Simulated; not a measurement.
Start of a relaxation of a bare Nb wire along [100], 5 atoms a period:

```
CELL_PARAMETERS angstrom
     14.50000     0.00000     0.00000
      0.00000    14.50000     0.00000
      0.00000     0.00000     3.31000
ATOMIC_POSITIONS crystal
  Nb 0.38586 0.38586 0.50000
  Nb 0.38586 0.61414 0.50000
  Nb 0.50000 0.50000 0.00000
  Nb 0.61414 0.38586 0.50000
  Nb 0.61414 0.61414 0.50000
```

Calculation: PBE (plane waves to 420 eV, PAW). Mesh 1×1×20. No spin polarisation, so a magnetic state wasn't tested. It repeats along c; a and b span vacuum. An idealised model, cut from the bulk lattice. Values not marked SOC lack spin–orbit coupling. Fermi–Dirac width 0.05 eV. Atoms and the period are free.

Task: What does it relax into, and how much energy is released?

Result: The free energy falls by 2.404 eV a period.

```
CELL_PARAMETERS angstrom
     14.50000     0.00000     0.00000
      0.00000    14.50000     0.00000
      0.00000     0.00000     3.13844
ATOMIC_POSITIONS crystal
  Nb 0.39896 0.39896 0.50000
  Nb 0.39896 0.60104 0.50000
  Nb 0.50000 0.50000 0.00000
  Nb 0.60104 0.39896 0.50000
  Nb 0.60104 0.60104 0.50000
```
